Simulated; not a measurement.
A calculation on L1₀ (CuAu-type) CoPt returned lattice constant a 2.733 Å, lattice parameter c 3.685 Å, formation enthalpy -0.310 eV/atom, magnetic moment on the Co site 2.37 μB.

For reference: lattice constant a 2.694 Å (measured, temperature not stated, not corrected to a static lattice, P4/mmm two-atom cell, a_fct/√2; as tabulated in Karoui et al. (2013), arXiv:1204.5845); lattice parameter c 3.707 Å (measured, temperature not stated, not corrected to a static lattice; as tabulated in Karoui et al. (2013), arXiv:1204.5845).

Which level of theory produced these numbers?
A. PBEsol-D3(BJ)
B. PBE-D3(BJ)
C. r²SCANh
D. LDA

C, r²SCANh

The others give: PBEsol-D3(BJ) 2.636 Å, 3.624 Å, -0.058 eV/atom, 1.82 μB; LDA 2.638 Å, 3.618 Å, -0.051 eV/atom, 1.75 μB; PBE-D3(BJ) 2.668 Å, 3.681 Å, -0.072 eV/atom, 1.90 μB.

Unless a cell is named, each level is at its own relaxed cell (LDA 12.59, PBE-D3(BJ) 13.10, PBEsol-D3(BJ) 12.59, r²SCANh 13.76 Å³/atom).

Spin-polarised runs: PBEsol-D3(BJ) (parallel moments), LDA (parallel moments), PBE-D3(BJ) (parallel moments), r²SCANh (parallel moments).

The program's density-functional and Hartree–Fock values are scalar-relativistic unless marked +SOC, with PAW data made under PBE.
